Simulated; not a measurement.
Take CsVN$_{2}$ (space group Fd-3m, No. 227; a = 8.317 Å; a cell from a computed database, its experimental status unchecked) as the base.

Computed with an electronic-structure code, r2SCAN, PAW, cutoff 500 eV, no spin-orbit coupling.

Base values:

* **Lattice parameter a**: 8.317 Å
* **Width of the top valence band**: 1.29 eV

The change: cell and atoms relaxed at a pressure of 18 GPa.

How does this affect the lattice parameter a?

The lattice parameter a falls by 0.330 Å, from 8.317 Å to 7.987 Å.

How does this affect the width of the top valence band?

The width of the top valence band increases by 0.09 eV (1.29 eV → 1.38 eV).

The levels and masses belong to the bands next to the band gap. Load acts through the strain it causes; cell and atoms are relaxed under it. No phonon test of stability was made. No other phases were tried under pressure. Seeded moments were not kept for the base. The final runs are not spin-polarised.
